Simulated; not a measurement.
We consider LaOF (P4/nmm, No. 129, 6 atoms in the cell; start mp-7100), described by PBEsol (PAW).

Run with plane-wave cutoff 520 eV, 8×8×6 k mesh (along the axes of the cell as run), scalar-relativistic PAW data made under PBE.

Cell (relaxed at this level):

LaFO is taken in the tetragonal space group P4/nmm, origin choice 1 (No. 129), Pearson symbol tP6. Lattice parameters: a = b = 4.040 Å, c = 5.778 Å, α = β = γ = 90.00°. La on 2c is surrounded by 4 O at 2.375 Å and 4 F at 2.602 Å (cubic). O on 2b has 4 La at 2.375 Å (tetrahedral). F on 2a is coordinated by 4 La at 2.602 Å (tetrahedral). (Neighbours: up to the widest gap in distance over summed covalent radii, below 1.35, at either atom; cation-cation and far metal-metal contacts left out.)

Task: Estimate the Voigt–Reuss–Hill bulk modulus, polycrystal shear modulus (Hill average), Young modulus and Poisson ratio that the calculation returns.

Result: 
Voigt–Reuss–Hill bulk modulus: 116 GPa
polycrystal shear modulus (Hill average): 51.5 GPa
Young modulus: 134 GPa
Poisson ratio: 0.306

Note: the relaxation could not lower the start's symmetry, so the cell can be a saddle point above a distorted one.

Elastic constants are with the ions relaxed.

Spin–orbit coupling is not included.

Static lattice: no zero-point or thermal effects.

Computing time: very roughly 11 core-minutes.

A start named mp-… is a Materials Project structure, which need not be a measured phase.

The program is an electronic-structure code.
